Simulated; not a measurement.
The structure below was relaxed with PBEsol-D3(BJ), PAW, 420 eV (no SOC).

```
TaSi2
1.0
    2.88303     0.00000     0.00000
   -1.44151     2.49677     0.00000
    0.00000     0.00000     6.08868
Ta Si
1 2
Direct
  0.00000   0.00000   0.00000
  0.33333   0.66667   0.34086
  0.66667   0.33333   0.65914
```

Find the space group and the Wyckoff positions.

Space group P-3m1 (No. 164); a = b = 2.8830 Å, c = 6.0887 Å, α = β = 90.00°, γ = 120.00°

```tsv
atom	site	symmetry	x	y	z
Ta	1a	-3m.	0.0000	0.0000	0.0000
Si	2d	3m.	0.3333	0.6667	0.3409
```

Describe the coordination.

The crystal has 3 atoms in its conventional cell. Lattice parameters: a = b = 2.8830 Å, c = 6.0887 Å, α = β = 90.00°, γ = 120.00°. Ta has 6 Si at 2.660 Å and 6 Ta at 2.883 Å (cuboctahedral). Si has 3 Si at 2.555 Å, 3 Ta at 2.660 Å and 6 Si at 2.883 Å. (Neighbours: within 1.18 times the shortest distance at each atom.)

Whether these cells are dynamically stable was not tested. The final runs are not spin-polarised. An odd electron count without spin: TaSi2. The cell was made from TaS2 by this change: S → Si; the result is a hypothetical phase, not in the database extracts checked. TaSi2 changed shape or symmetry markedly on relaxing and may have left the parent's structure type. The D3 term's C6 switches between coordination references near this geometry, which can add small steps to energies.
